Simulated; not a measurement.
H on the 1x1 (0001) surface of TiB2 (cut with top plane Ti), one in a 2x2 cell, energies for each (31.9 Å²). Energies are against ½ H2(g), without zero-point or thermal terms; each row is named by its start. Symmetry kept H from moving sideways off its site, so the bridge and top sites need not be minima.

These are PBE (plane waves to 420 eV, PAW) values and carry that method's errors.

### Question
Which site binds most strongly?
A) bridge Ti-Ti (span 3.0 Å)
B) top Ti
C) over B at depth 1.5 Å

### Answer
C, over B at depth 1.5 Å. Adsorption energies: over B at depth 1.5 Å -1.21 eV; bridge Ti-Ti (span 3.0 Å) -0.98 eV; top Ti 0.23 eV.
